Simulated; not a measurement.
## TiN: response to strain

The parent structure is TiN in the rock salt structure (space group Fm-3m, No. 225; relaxed with 0.1 eV smearing).

```xyz
2
Lattice="0.0000 2.1170 2.1170 2.1170 0.0000 2.1170 2.1170 2.1170 0.0000" Properties=species:S:1:pos:R:3 pbc="T T T"
N      0.0000     0.0000     0.0000
Ti     2.1170     2.1170     2.1170
```

Cartesian axes are those of the cell as printed.

Strains are applied to the cell and any free atomic positions relax; under biaxial strain the out-of-plane vector relaxes too; under stress the whole cell relaxes.

Computed with r2SCAN, scalar-relativistic without spin-orbit coupling, earlier PAW set.

Notes on the quantities. energy relative to the base: free energy F; pressure: mean of the normal stresses, compression positive.

```json
[
 {"variant": "base", "energy relative to the base": "0 meV/atom", "volume per atom": "9.49 Å³", "pressure": "0.0 GPa"},
 {"variant": "biaxial strain −0.85 %, plane normal [001], relaxed out of plane", "energy relative to the base": "+3.1 meV/atom", "volume per atom": "9.36 Å³", "pressure": "4.1 GPa"},
 {"variant": "isotropic strain −5.31 %", "energy relative to the base": "+0.264 eV/atom", "volume per atom": "8.05 Å³", "pressure": "(withheld)"},
 {"variant": "isotropic strain −4.85 %", "energy relative to the base": "+0.217 eV/atom", "volume per atom": "8.17 Å³", "pressure": "60.0 GPa"},
 {"variant": "isotropic strain −4.26 %", "energy relative to the base": "(withheld)", "volume per atom": "8.33 Å³", "pressure": "50.6 GPa"},
 {"variant": "isotropic strain −1.15 %", "energy relative to the base": "+11 meV/atom", "volume per atom": "9.16 Å³", "pressure": "(withheld)"},
 {"variant": "uniaxial strain ε_yy = +0.33 %", "energy relative to the base": "+0.2 meV/atom", "volume per atom": "9.52 Å³", "pressure": "-1.0 GPa"},
 {"variant": "uniaxial strain ε_zz = −4.01 %", "energy relative to the base": "+34 meV/atom", "volume per atom": "9.11 Å³", "pressure": "14.4 GPa"},
 {"variant": "tensor shear ε_xy = +1.78 %", "energy relative to the base": "+6.8 meV/atom", "volume per atom": "9.48 Å³", "pressure": "0.1 GPa"},
 {"variant": "uniaxial stress, 2 GPa tension along z", "energy relative to the base": "+0.2 meV/atom", "volume per atom": "9.51 Å³", "pressure": "–"}
]
```

Some entries are withheld; estimate them.


- isotropic strain −5.31 %, pressure: 67.9 GPa
- isotropic strain −4.26 %, energy relative to the base: +164 meV/atom
- isotropic strain −1.15 %, pressure: 11.0 GPa

Beyond what the load breaks, stability against distortions was not tested. All final runs are without spin polarisation. An odd electron count without spin: TiN.
